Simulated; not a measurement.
The starting structures come from a database of crystals and need not be the phases stable at ambient conditions.

```yaml
crystal:
  lattice:
    - [5.59960, 0.00000, 0.00000]
    - [0.00000, 7.54225, 0.00000]
    - [0.00000, 0.00000, 3.95268]
  atoms:
    - { symbol: Sr, position: [0.80721, 0.64717, 0.75000] }
    - { symbol: Sr, position: [0.19279, 0.35283, 0.25000] }
    - { symbol: Sr, position: [0.30721, 0.85283, 0.25000] }
    - { symbol: Sr, position: [0.69279, 0.14717, 0.75000] }
    - { symbol: H, position: [0.89059, 0.98199, 0.25000] }
    - { symbol: H, position: [0.10941, 0.01801, 0.75000] }
    - { symbol: H, position: [0.39059, 0.51801, 0.75000] }
    - { symbol: H, position: [0.60941, 0.48199, 0.25000] }
    - { symbol: N, position: [0.76297, 0.88336, 0.25000] }
    - { symbol: N, position: [0.23703, 0.11664, 0.75000] }
    - { symbol: N, position: [0.26297, 0.61664, 0.75000] }
    - { symbol: N, position: [0.73703, 0.38336, 0.25000] }
```

Space group of this cell: Pnma. The cell is taken as given; by PBEsol its mean pressure is -1.4 GPa.

Transport runs along the normal of the first two printed cell vectors.

The gap is the functional's own, uncorrected, and κ follows it; spin-orbit coupling is left out. Mid-gap values are interpolated between the computed energies.

Task: Give the band gap and the smallest decay constant κ at mid-gap that PBEsol yields.

Result: Gap 1.90 eV on a 6×4×8 mesh; κ = 0.182 1/Å, at the zone centre.
